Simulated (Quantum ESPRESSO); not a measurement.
Quantum ESPRESSO 7.5, DFT, PBE, plane waves, SSSP 1.1.2 efficiency PBE: Al(111) slab of 6 layers, 1x1, atoms displaced (Al6), unrelaxed, 6 atoms. Basis and mesh were picked for this test and aren't claimed converged.

```json
{
  "cell": "2.86, 2.86, 20.69 Å; 90, 90, 60°",
  "distance_to_the_nearest_atom": "2.62 to 2.81 Å",
  "task": "scf",
  "k mesh": "10×10×1",
  "ecutwfc": "45 Ry",
  "ecutrho": "360 Ry",
  "occupations": "smearing",
  "smearing": "mv",
  "degauss": "0.02 Ry",
  "conv_thr": "6e-09 Ry",
  "tprnfor": "true",
  "tstress": "false",
  "k-point pools (-nk)": "8",
  "diagonalization": "david (default)",
  "k-points computed": "52",
  "bands": "13",
  "electrons": "18",
  "G-vectors of the density": "114441",
  "FFT grid": "36×36×240"
}
```

Settings of this run: mixing_mode = TF, mixing_beta = 0.1, mixing_ndim = 8; 8 ranks.

```
SCF iteration  band solver's avg # of iterations (first pass)  estimated scf accuracy (Ry)
-------------  ----------------------------------------------  ---------------------------
1                                                         3.5                   0.46005744
2                                                         1.4                   0.42364698
3                                                         1.1                   0.08099231
4                                                         1.8                   0.07153459
5                                                         1.9                   0.02664994
6                                                         3.2                   0.01893239
7                                                         1.9                   0.04104022
8                                                         1.3                   0.02654529
9                                                         1.0                   0.02178549
10                                                        1.1                   0.00791877
11                                                        3.2                   0.00569813
12                                                        2.9                   0.00397997
13                                                        1.2                   0.00166226
14                                                        3.0                   0.00046330
15                                                        4.7                   0.00014475
16                                                        2.2                   0.00002230
17                                                        3.5                   0.00002214
18                                                        1.9                   0.00001615
19                                                        2.4                   0.00000148
20                                                        3.6                   0.00000130
21                                                        1.3                   0.00000245
22                                                        2.0                   0.00000206
23                                                        1.4                   0.00000030
24                                                        2.6                   0.00000025
25                                                        1.0                   0.00000024
26                                                        1.1                   0.00000016
27                                                        1.4                   0.00000012
28                                                        1.5                   0.00000011
29                                                        2.0                   0.00000014
30                                                        1.4                   0.00000005
31                                                        2.2                   0.00000006
32                                                        1.7                   0.00000003
33                                                        1.9                   0.00000001
34                                                        1.6                      8.0E-09
35                                                        2.3                      4.4E-09
```

It converged after 35 SCF iterations.

### Question
The cycle is slow. Which setting should be changed?

### Answer
This is not unique; one that fits is mixing_beta = 1 (14 SCF iterations) or mixing_beta = 0.7 (16 SCF iterations), all else kept. The other changes of this size gave: mixing_beta = 0.4 (20); mixing_mode = local-TF (22); mixing_mode = plain (23); mixing_beta = 0.2 (32). The first change moves the result by: energy equal as printed, forces (largest component) 0.14 meV/Å. Counts are of single runs.
